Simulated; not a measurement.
ZnO, element substitutions

The reference is ZnO in the wurtzite structure (space group P6_3mc, No. 186; a = 3.2298 Å, c = 5.2148 Å).

Each row replaces one element on all its sites; cell and atoms are relaxed.

Level of theory: PBEsol, spin-orbit coupling left out.

Before the change:

Volume per atom: 11.78 Å³

The aim is a volume per atom between 18.99 Å³ and 20.63 Å³. Which of these changes reaches it?
(A) Zn → Sn
(B) Zn → V
(C) O → C

A, Zn → Sn. It gives 19.51 Å³; O → C gives 11.66 Å³; Zn → V gives 9.91 Å³. Changes not listed may reach it too

Whether these cells are dynamically stable was not tested. As relaxed here, ZnC, SnO and VO are hypothetical phases, not in the database extracts checked. Starting moments died away, wholly or in part, for Zn → V; another magnetic solution may exist. No Hubbard U is applied, and correlation can decide whether such a compound is a metal. The final runs are not spin-polarised. ZnC (to P6_3/mmc), SnO and VO changed shape or symmetry markedly on relaxing and may have left the parent's structure type.
